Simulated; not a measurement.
Worked example: self-consistent single point of WSi2 (I4mm, 3 atoms in the cell) in the unnamed code.

Level of theory: PBE (plane waves, PAW; the unnamed code).

The change in words: lattice scaled by 0.98; kpoints.mp_grid.grid: 14 14 14 → 11 11 11; scf.occupations.width: 0.0073 Ry → 0.0037 Ry. Reference geometry:
```yaml
crystal:
  lattice:
    - [-1.60018, 1.60018, 3.90326]
    - [1.60018, -1.60018, 3.90326]
    - [1.60018, 1.60018, -3.90326]
  atoms:
    - { symbol: Si, position: [0.67141, 0.67141, 0.00000] }
    - { symbol: Si, position: [0.33500, 0.33500, 0.00000] }
    - { symbol: W, position: [0.00000, 0.00000, 0.00000] }
```

Reference input (self-consistent single point, DFT, PBE, plane waves, default PAW files): basis.ecutwfc = 30.9 Ry; kpoints.mp_grid.grid = 14 14 14; hamiltonian.xc = pbe; hamiltonian.pseudopotentials = {kind: paw} (the program's default PAW files); scf.occupations.method = gaussian; scf.occupations.width = 0.0073 Ry. This run's input differs from it in these lines:

Unnamed-code input:
```diff
@@ -3,5 +3,5 @@
   lattice:
-    - [-1.60018500, 1.60018500, 3.90325500]
-    - [1.60018500, -1.60018500, 3.90325500]
-    - [1.60018500, 1.60018500, -3.90325500]
+    - [-1.56818100, 1.56818100, 3.82519000]
+    - [1.56818100, -1.56818100, 3.82519000]
+    - [1.56818100, 1.56818100, -3.82519000]
   atoms:
@@ -14,3 +14,3 @@
   mp_grid:
-    grid: [14, 14, 14]
+    grid: [11, 11, 11]
 hamiltonian:
@@ -22,3 +22,3 @@
     method: gaussian
-    width: 0.0073 Ry
+    width: 0.0037 Ry
 output:
```

Output (repeated stretches shortened):

```
SCF iter   1: F=—  HF=-11657.229825 eV  |F-HF|=—  |Δ(HF+E_count)|=         —  Δρ=4.03e-3  dr2=4.74e-3  ethr=1.77e-3  ⟨swp⟩=5.4  Hψ=11085  notcnv=0
all-band conjugate gradients solve this SCF's bands
preconditioner: auto → none
SCF iter   2: F=—  HF=-11657.228980 eV  |F-HF|=—  |Δ(HF+E_count)|=   8.45e-4  Δρ=1.83e-3  dr2=3.59e-4  ethr=2.15e-5  ⟨swp⟩=2.2  Hψ=3491  notcnv=0
SCF iter   3: F=—  HF=-11657.229101 eV  |F-HF|=—  |Δ(HF+E_count)|=   1.20e-4  Δρ=7.33e-4  dr2=5.64e-5  ethr=1.63e-6  ⟨swp⟩=1.0  Hψ=1892  notcnv=0
SCF iter   4: F=—  HF=-11657.229133 eV  |F-HF|=—  |Δ(HF+E_count)|=   3.22e-5  Δρ=7.30e-5  dr2=4.00e-6  ethr=2.56e-7  ⟨swp⟩=2.7  Hψ=2875  notcnv=0
SCF iter   5: F=—  HF=-11657.229132 eV  |F-HF|=—  |Δ(HF+E_count)|=   1.07e-6  Δρ=2.30e-5  dr2=1.05e-7  ethr=1.82e-8  ⟨swp⟩=2.0  Hψ=2728  notcnv=0
SCF iter   6: F=-11657.229132 eV  HF=-11657.229132 eV  |F-HF|=1.27e-10  |Δ(HF+E_count)|=   1.37e-8  Δρ=2.61e-6  dr2=1.03e-9  ethr=4.55e-10  ⟨swp⟩=4.4  Hψ=6459  notcnv=0
SCF 1 converged in 6 iterations: F = -11657.229132 eV  dr2 = 1.03e-9
Free energy (F): -11657.229132 eV
Internal energy: -11657.228846 eV  (E = F + TS)
E sigma→0 (E₀):  -11657.228989 eV
Entropy (-TS):   -0.000285 eV (-0.095 meV/atom)
Fermi energy:    18.252917 eV
--- Forces (eV/Å), atoms counted from 1 ---
  atom   1  Si     0.00000000     0.00000000    -0.50197747
  atom   2  Si    -0.00000000    -0.00000000     0.00689272
  atom   3  W     -0.00000000     0.00000000     0.49509220
--- Stress (GPa, compression-positive) ---
       21.445510       0.000000       0.000000
        0.000000      21.445510      -0.000000
       -0.000000       0.000000      25.001949
  P = ⅓ Tr σ = 22.6310 GPa (226.310 kbar)
  The stress holds the Pulay correction. Without it, at fixed plane waves, as pw.x and ABINIT print it: P = 22.5777 GPa
```

The run converged in 6 iterations. Against the reference run the free energy goes up by 67.1 meV/atom, the pressure goes from 5.66 to 22.63 GPa and the largest force goes from 0.586 to 0.502 eV/Å.

The starting cell has typed, rounded lattice constants, without a prior relaxation at this level. Its lattice was rescaled by up to half a per cent. One atom was moved a little off its site on purpose. For this run, on top of that: lattice scaled by 0.98. Spin polarisation is off. With a pressure of about 23 GPa the cell is away from its equilibrium volume at this level. The unnamed code's pressure includes its estimate of the finite-basis (Pulay) stress.
